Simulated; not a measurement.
Defect: interstitial N in bcc Mo, neutral cell. The step: several atoms move together, N the farthest; the atom moves 1.58 Å along (0.00, 0.00, -0.50) of the unit cell; the moving atom starts with neighbours 2 Mo at 1.93, 4 Mo at 2.20 Å and ends with 2 Mo at 1.93, 4 Mo at 2.20 Å. DFT values are from the program (plane-wave PAW, 420 eV unless said) in a cell of 36 host sites, spin-restricted, static, with no finite-size correction. Sites that were not tried may lie lower. For the PBE band: the saddle point's order was not checked, and it lies on a symmetry element of the cell, where a band can be held.

```json
[
 {"Level": "CHGNet universal potential (has no charge state), its own band", "Forward barrier (eV)": "0.58", "Cost of the band or of the saddle's single point": "-"},
 {"Level": "PBE, a 2×2×3 k-point mesh shifted by half a step, band relaxed", "Forward barrier (eV)": "0.55", "Cost of the band or of the saddle's single point": "around 50 core-minutes (rough)"},
 {"Level": "PBE, a 3×3×5 k-point mesh shifted by half a step, same geometries", "Forward barrier (eV)": "0.66", "Cost of the band or of the saddle's single point": "around 6 core-minutes (rough)"},
 {"Level": "r2SCAN at 500 eV, a 2×2×3 k-point mesh shifted by half a step, same geometries", "Forward barrier (eV)": "___", "Cost of the band or of the saddle's single point": "roughly 5 core-minutes"}
]
```

Task: Some entries are withheld; supply them.

Result: 
- r2SCAN at 500 eV, a 2×2×3 k-point mesh shifted by half a step, same geometries, Forward barrier (eV): 0.61

The program is a first-principles code.
